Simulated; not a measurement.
Starting geometry of a relaxation of a model of amorphous Ni₂₄Si₂₄, as a machine-learned potential (CHGNet) left it. It is a model cell: composition and starting density were chosen by hand, and all elements were melted together.

```
NiSi
1.0
    8.41934     0.00000     0.00000
    0.00000     8.41934     0.00000
    0.00000     0.00000     8.41934
Ni Si
24 24
Cartesian
  3.87509   2.34068   6.68091
  0.96564   7.92851   5.42969
  4.82399   0.04630   7.27706
  3.18904   4.74879   6.41912
  5.12408   0.56273   1.29885
  2.15655   5.83861   2.64229
  1.44189   1.66503   6.47780
  6.28486   4.51338   4.07357
  2.62317   7.13358   7.06736
  7.52849   7.86694   0.67599
  6.35964   6.86860   2.80093
  5.16912   2.88721   2.29510
  2.23086   3.30397   8.36152
  4.50392   4.59522   0.22486
  5.39381   8.01631   4.85535
  7.11411   5.35700   8.25297
  2.06572   3.70523   4.12322
  5.58913   4.11499   6.48643
  7.66628   2.97354   7.28425
  0.56127   1.57149   0.51323
  0.10089   5.85440   4.13224
  3.13728   7.55243   1.13054
  6.89928   1.90206   3.96558
  2.67056   1.63214   2.19338
  6.03520   1.69326   6.01776
  3.19620   0.43175   5.57469
  0.03261   6.16368   1.87377
  7.10762   1.47451   1.77380
  4.43228   1.09542   3.47703
  5.38506   6.89208   0.45342
  2.84362   1.00523   8.32430
  4.12267   6.97962   3.12806
  2.38512   5.55852   0.24371
  7.95378   0.60325   7.08563
  4.32748   3.54059   4.63443
  0.98628   1.52510   4.05796
  0.16320   3.82507   0.81311
  8.27578   3.63145   3.30538
  7.53647   5.06527   5.99940
  5.48134   2.51417   8.35494
  7.54958   8.08902   4.22777
  3.11977   3.87448   2.02323
  1.13743   8.36723   1.98456
  2.29114   6.13708   4.88121
  6.05186   4.87195   1.84161
  0.34292   6.76933   7.39441
  4.83038   6.34482   6.28249
  1.17070   3.82172   6.22095
```

All values below come from PBE, scalar-relativistic without spin-orbit coupling (plane waves to 420 eV, PAW). Sampling: one k-point at (1/4, 1/4, 1/4); Fermi-Dirac width 0.1 eV; no spin polarisation. One k-point is coarse where levels lie close to the Fermi energy, as here: forces can move by some tenths of an eV/Å on a denser mesh. The cell may change its volume and shape.

Bonds are counted up to Ni-Ni 3.06 Å, Ni-Si 2.76 Å, Si-Si 2.66 Å.

Task: What does the relaxation do?

Result: The energy falls by 61 meV/atom in 27 steps, and the largest force component goes from 0.80 to 0.022 eV/Å. Self-consistency was reached. The volume changes by +0.1 %, to 597.6 Å³ (the energy change holds a step of up to some meV/atom where a fresh plane-wave basis is taken at the new cell). The cell does not stay cubic: its vectors become (8.20, -0.05, -0.37), (-0.05, 8.18, -0.24) and (-0.37, -0.24, 8.93) Å. Stress components of up to 0.04 GPa stay. Mean coordination at one set of cut-offs (metal atoms count anions alone where O, N, F or Cl are present): Ni 10.08 to 10.67, Si 6.58 to 6.83.

Task: Which 6 atoms move most, and how (Å, apart from the cell's own change and a common shift)?

Result: 
```
atom     dx     dy     dz
----  -----  -----  -----
Ni8   -0.43   1.08   0.25
Ni20   0.39  -0.86  -0.12
Ni2   -0.27  -0.61   0.42
Si43   0.43   0.16   0.60
Ni5    0.22   0.66  -0.23
Ni11  -0.26   0.55  -0.39
```
